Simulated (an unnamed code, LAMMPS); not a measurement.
# Σ29 (001) twist, annealed from start 1, in Si (diamond structure)

Cell 20.83 × 20.83 × 28.78 Å, Si583, 583 atoms. Prepared with modified Tersoff potential of Kumagai et al. (Si.tersoff.mod) (LAMMPS): 40 ps at 1250 K, cooling over 40 ps and minimisation with the cell free along the normal, at the potential's lattice parameter; then scaled to the PBE one. 

Calculation: PBE, support functions at accuracy medium on the grid of 420 eV (PAW; the unnamed code).

Basis: localised support functions (accuracy medium) on a full density matrix. k-points: zone centre alone; occupations: Fermi-Dirac, 0.020 eV; spin polarisation not allowed. Scalar-relativistic, no spin-orbit coupling.

Geometry partly relaxed: the largest remaining force component is 0.383 eV/Å.

| Quantity | Value |
|---|---|
| energy over the perfect crystal(s), per atom | 0.142 eV/atom |
| boundary energy (mean of two; the reference samples k-space alike but not identically) | 1.53 J/m² |
| electronic character of the cell | no gap resolved at this smearing |
| coordination (neighbours within 2.820 Å) | 2.9 % 3-fold, 95.2 % 4-fold, 1.9 % 5-fold |
| Si-Si bonds, mean ± spread | 2.388 ± 0.056 Å |
| bond angles, mean ± spread | 109.1° ± 9.5° |
| pressure | -1.02 GPa |
| cost of the final run | about 60 core-minutes (a rough figure), 18 SCF iterations, 12 GiB |
